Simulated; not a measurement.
```
CELL_PARAMETERS angstrom
      4.02460     0.00000     0.00000
      0.00000     4.02460     0.00000
      0.00000     0.00000    31.85979
ATOMIC_POSITIONS crystal
  Sr 0.00000 0.00000 0.99958
  O  0.50000 0.50000 0.99951
  Ti 0.50000 0.50000 0.06051
  O  0.50000 0.00000 0.06051
  O  0.00000 0.50000 0.06051
  Sr 0.00000 0.00000 0.12144
  O  0.50000 0.50000 0.12151
  Ti 0.50000 0.50000 0.18225
  O  0.50000 0.00000 0.18141
  O  0.00000 0.50000 0.18141
  Ba 0.00000 0.00000 0.24530
  O  0.50000 0.50000 0.24548
  Ti 0.50000 0.50000 0.30837
  O  0.50000 0.00000 0.30834
  O  0.00000 0.50000 0.30834
  Ba 0.00000 0.00000 0.37144
  O  0.50000 0.50000 0.37144
  Ti 0.50000 0.50000 0.43445
  O  0.50000 0.00000 0.43445
  O  0.00000 0.50000 0.43445
  Ba 0.00000 0.00000 0.49749
  O  0.50000 0.50000 0.49749
  Ti 0.50000 0.50000 0.56051
  O  0.50000 0.00000 0.56051
  O  0.00000 0.50000 0.56051
  Ba 0.00000 0.00000 0.62353
  O  0.50000 0.50000 0.62354
  Ti 0.50000 0.50000 0.68657
  O  0.50000 0.00000 0.68657
  O  0.00000 0.50000 0.68657
  Ba 0.00000 0.00000 0.74958
  O  0.50000 0.50000 0.74958
  Ti 0.50000 0.50000 0.81265
  O  0.50000 0.00000 0.81268
  O  0.00000 0.50000 0.81268
  Ba 0.00000 0.00000 0.87572
  O  0.50000 0.50000 0.87554
  Ti 0.50000 0.50000 0.93877
  O  0.50000 0.00000 0.93961
  O  0.00000 0.50000 0.93961
```

Methods: PBE (plane waves to 420 eV, PAW); HSE06 (plane waves to 420 eV, PAW). Geometries and values that name no level are of the first. Spin–orbit coupling is left out; the runs are not spin-polarised; PBE gaps are too small against experiment. Its k-point mesh 6×6×1, Fermi–Dirac width 0.01 eV. HSE06 ran on meshes of its own (4×4×1); its edges and gaps are taken over the mesh and over extra points off it, mostly where PBE has its edges.

**Question.** This cell holds two materials in layers. Name them, and give its gap.

**Answer.** A (001) superlattice of 2 unit cells of SrTiO3 and 6 of BaTiO3 (both in the cubic perovskite type), in-plane lattice that of KTaO3; the cell holds Sr2O24Ti8Ba6 (BaTiO3 held in this type, which need not be the stable form; untilted and non-polar, as the cell's symmetry holds it, where a distortion can lie lower).
* **strain of bulk SrTiO3 held on this lattice, in plane and along the normal**: +2.24 %, then -1.30 %
* **PBE gap of the superlattice over the mesh and listed points off it**: 1.75 eV
* **HSE06 gap of the superlattice over the mesh and listed points off it**: 3.11 eV
